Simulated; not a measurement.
System: fluorite HfO2 (high-temperature phase). Method: PBEsol (PAW).

Settings: plane-wave cutoff 520 eV, 8×8×8 k mesh, scalar-relativistic PAW data made under PBE.

Computed at the level's own relaxed cell.

Hill averages of the elastic tensor: K = 265.2 GPa, G = 116.5 GPa. Volume 10.691 Å³/atom, mean atomic mass 70.163 u.

Q: Work out the density, the sound velocities of a polycrystal and the elastic Debye temperature at this level.

A: ρ = 1.66054 × 70.163/10.691 = 10.898 g/cm³. v_l = √[(K + 4G/3)/ρ] = 6.212 km/s and v_t = √(G/ρ) = 3.270 km/s. The mean follows from 3/v_m³ = 1/v_l³ + 2/v_t³: v_m = 3.656 km/s. Θ_D = (ħ/k_B) v_m (6π²/V)^(1/3) = 76.38 K Å s/km × 3.656 × 1.7693 Å⁻¹ = 494 K, counting all atoms of the cell.

Note: symmetry holds this phase in the static calculation, where it need not be a minimum; held by symmetry at 0 K, a high-temperature phase can be a saddle point.
